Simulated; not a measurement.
The anion vacancy across 3 hosts. Calculation: PBE, PAW (plane waves to 420 eV). Charged cells are image-corrected; levels hold to tenths of an eV, spin–orbit coupling is left out, only levels at least 0.1 eV inside the gap count, hosts with a level within 0.25 eV of an edge are left out, and each defect is the lowest state found from one start.

| host | site at the start | sites, k-points | gap (eV) | localised charge states | levels above the VBM (eV) |
|---|---|---|---|---|---|
| BeS (F-43m) | the S site | 64, 2×2×2 shifted | 3.15 | +2, +1, 0 | (+2/+1) 1.53; (+1/0) 1.56 |
| bixbyite In2O3 | the O site | 80, 2×2×2 Γ-centred | 0.94 | +2 | none; +2 throughout |
| Be2C (Fm-3m) | the C site | 96, 2×2×2 shifted | 1.17 | +2 | none; +2 throughout |

The lowest level as a share of the gap: BeS (F-43m): 1.53 / 3.15 = 0.49. No level in bixbyite In2O3, Be2C (Fm-3m).
